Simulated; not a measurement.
Electronic density of states of amorphous Si₂₄O₅₁Sb₂, density 2.45 g/cm³, on a 2×2×2 Γ-centred mesh with a Gaussian width of 0.1 eV; energies count from the Fermi level, whose place inside the gap is arbitrary. Cell and mesh are small, so fine structure isn't converged. Level of theory: PBE, scalar-relativistic without spin-orbit coupling (plane waves to 420 eV, PAW). Sampling: a 2×2×2 Γ-centred mesh; Fermi-Dirac width 0.02 eV; no spin polarisation. At both edges of the gap a single, nearly flat level stands apart from the other levels, as localised (defect) states do, so the gap between these two levels is narrower than that between the bands proper.

Preparation: random packing, a CHGNet melt and quench, and a DFT relaxation. O atoms were pushed apart under 1.9 Å during the dynamics, to hinder bonds among them. The hot cell started wider than the set density and was brought back towards it in steps. It is the lowest in DFT energy of 2 quenches. It is a model cell: composition and starting density were chosen by hand, and all elements were melted together. No dispersion term was used. Its density started from a set value of 2.45 and ended at 2.45 g/cm³. The simulated quench (nominally 480 K/ps over its main leg) is rapid and tends to freeze in more defects than a deposited or slowly cooled glass has. A cell of this size samples the disorder only roughly. The volume was held where the preparation left it, at a PBE pressure of 0.8 GPa. Stress components on the final sampling reach 2.0 GPa.

(E - EF (eV), states/(eV atom)): (-12.00, 0.19); (-11.90, 0.18); (-11.80, 0.14); (-11.70, 0.16); (-11.60, 0.20); (-11.50, 0.22); (-11.40, 0.20); (-11.30, 0.19); (-11.20, 0.18); (-11.10, 0.18); (-11.00, 0.15); (-10.90, 0.17); (-10.80, 0.22); (-10.70, 0.19); (-10.60, 0.17); (-10.50, 0.18); (-10.40, 0.19); (-10.30, 0.20); (-10.20, 0.20); (-10.10, 0.18); (-10.00, 0.20); (-9.90, 0.18); (-9.80, 0.18); (-9.70, 0.21); (-9.60, 0.21); (-9.50, 0.15); (-9.40, 0.15); (-9.30, 0.23); (-9.20, 0.26); (-9.10, 0.25); (-9.00, 0.22); (-8.90, 0.20); (-8.80, 0.30); (-8.70, 0.44); (-8.60, 0.48); (-8.50, 0.52); (-8.40, 0.58); (-8.30, 0.63); (-8.20, 0.56); (-8.10, 0.39); (-8.00, 0.37); (-7.90, 0.42); (-7.80, 0.25); (-7.70, 0.28); (-7.60, 0.33); (-7.50, 0.13); (-7.40, 0.05); (-7.30, 0.15); (-7.20, 0.22); (-7.10, 0.26); (-7.00, 0.35); (-6.90, 0.36); (-6.80, 0.41); (-6.70, 0.35); (-6.60, 0.32); (-6.50, 0.32); (-6.40, 0.38); (-6.30, 0.43); (-6.20, 0.44); (-6.10, 0.50); (-6.00, 0.54); (-5.90, 0.56); (-5.80, 0.61); (-5.70, 0.64); (-5.60, 0.67); (-5.50, 0.71); (-5.40, 0.74); (-5.30, 0.77); (-5.20, 0.81); (-5.10, 0.84); (-5.00, 0.86); (-4.90, 0.85); (-4.80, 0.88); (-4.70, 0.87); (-4.60, 0.88); (-4.50, 0.91); (-4.40, 0.90); (-4.30, 0.88); (-4.20, 0.86); (-4.10, 0.81); (-4.00, 0.78); (-3.90, 0.78); (-3.80, 0.80); (-3.70, 0.85); (-3.60, 0.82); (-3.50, 0.74); (-3.40, 0.69); (-3.30, 0.69); (-3.20, 0.56); (-3.10, 0.46); (-3.00, 0.34); (-2.90, 0.16); (-2.80, 0.10); (-2.70, 0.11); (-2.60, 0.05); (-2.50, 0.01); (-2.40, 0.00); (-2.30, 0.00); (-2.20, 0.00); (-2.10, 0.00); (-2.00, 0.00); (-1.90, 0.03); (-1.80, 0.12); (-1.70, 0.09); (-1.60, 0.01); (-1.50, 0.00); (-1.40, 0.00); (-1.30, 0.00); (-1.20, 0.00); (-1.10, 0.00); (-1.00, 0.00); (-0.90, 0.00); (-0.80, 0.00); (-0.70, 0.00); (-0.60, 0.00); (-0.50, 0.00); (-0.40, 0.00); (-0.30, 0.00); (-0.20, 0.00); (-0.10, 0.00); (0.00, 0.00); (0.10, 0.00); (0.20, 0.00); (0.30, 0.00); (0.40, 0.00); (0.50, 0.00); (0.60, 0.00); (0.70, 0.00); (0.80, 0.00); (0.90, 0.00); (1.00, 0.00); (1.10, 0.00); (1.20, 0.00); (1.30, 0.00); (1.40, 0.00); (1.50, 0.00); (1.60, 0.01); (1.70, 0.08); (1.80, 0.12); (1.90, 0.04); (2.00, 0.00); (2.10, 0.00); (2.20, 0.00); (2.30, 0.03); (2.40, 0.10); (2.50, 0.13); (2.60, 0.16); (2.70, 0.11); (2.80, 0.05); (2.90, 0.09); (3.00, 0.14); (3.10, 0.18); (3.20, 0.17); (3.30, 0.16); (3.40, 0.15); (3.50, 0.18); (3.60, 0.15); (3.70, 0.13); (3.80, 0.15); (3.90, 0.11); (4.00, 0.12); (4.10, 0.18); (4.20, 0.17); (4.30, 0.14); (4.40, 0.13); (4.50, 0.14); (4.60, 0.14); (4.70, 0.18); (4.80, 0.23); (4.90, 0.25); (5.00, 0.23); (5.10, 0.21); (5.20, 0.24); (5.30, 0.27); (5.40, 0.29); (5.50, 0.34); (5.60, 0.38); (5.70, 0.46); (5.80, 0.48); (5.90, 0.46)

The level gap on this mesh is 3.49 eV; the broadening fills part of it in the curve.
